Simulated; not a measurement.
Here is the system:

```
CELL_PARAMETERS angstrom
      4.41242     0.00000     0.00000
      0.00000     4.41242     0.00000
      0.00000     0.00000     2.87651
ATOMIC_POSITIONS crystal
  Ge 0.50000 0.50000 0.50000
  Ge 0.00000 0.00000 0.00000
  O  0.30577 0.30577 0.00000
  O  0.69423 0.69423 0.00000
  O  0.19423 0.80577 0.50000
  O  0.80577 0.19423 0.50000
```

Space group of this cell: P4_2/mnm, rutile. The cell is taken as given; by r2SCAN its mean pressure is -1.0 GPa.

Method: r2SCAN (plane waves, PAW).

The current runs along the normal of the first two printed vectors; no spin-orbit coupling. Scaled by the factor s: both lengths across the current (ions clamped). Meshes 8×8×10 and 8×8 across the current in all rows.

| s | mean pressure (GPa) | band gap (eV) |
|---|---|---|
| 0.98 | 9.9 | 2.99 |
| 1.00 | -1.0 | 2.45 |
| 1.02 | -9.8 | ? |

Question: Take the slope of the band gap against ln s from the two given rows, extrapolate to s = 1.02, and say what the run there gives.

Answer: Slope = (2.99 − 2.45) / ln 0.98 = -26.7 eV. The line gives 2.45 + (-26.7) × ln 1.02 = 1.92 eV. The run gives 1.97 eV, 0.05 eV over the line, 9 % of the predicted step.
